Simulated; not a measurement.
Start from PbS in the rock salt structure (space group Fm-3m, No. 225).

```yaml
crystal:
  lattice:
    - [0.00000, 3.00436, 3.00436]
    - [3.00436, 0.00000, 3.00436]
    - [3.00436, 3.00436, 0.00000]
  atoms:
    - { symbol: S, position: [0.00000, 0.00000, 0.00000] }
    - { symbol: Pb, position: [0.50000, 0.50000, 0.50000] }
```

Cartesian axes are those of the cell as printed.

Method: PBE (PAW, spin-orbit coupling left out).

Before the change:

```
Item       Result
--------  -------
Band gap  0.49 eV
```

The change: a free-standing slab of 3 layers (6 atoms, 2 a layer) is cut normal to the z axis, with 15 Å of vacuum and the in-plane cell held at bulk.

Problem. What happens to the gap character, band gap, change of the spacing d12 from its bulk value of 3.004 Å and excess energy per area of both faces?

Solution. The gap character comes out as direct at X; the band gap rises by 0.52 eV (0.49 eV → 1.01 eV); the change of the spacing d12 from its bulk value of 3.004 Å is -3.5 %; the excess energy per area of both faces (slab less bulk energy over the cell's area: twice a surface energy) comes out as 0.47 J/m².

Slab and bulk use different k-meshes, which limits the precision of the excess energy. With Pb present, leaving out spin-orbit coupling can change the band edges. Stability against distortions was not tested. k-point labels follow each cell's own Brillouin zone.
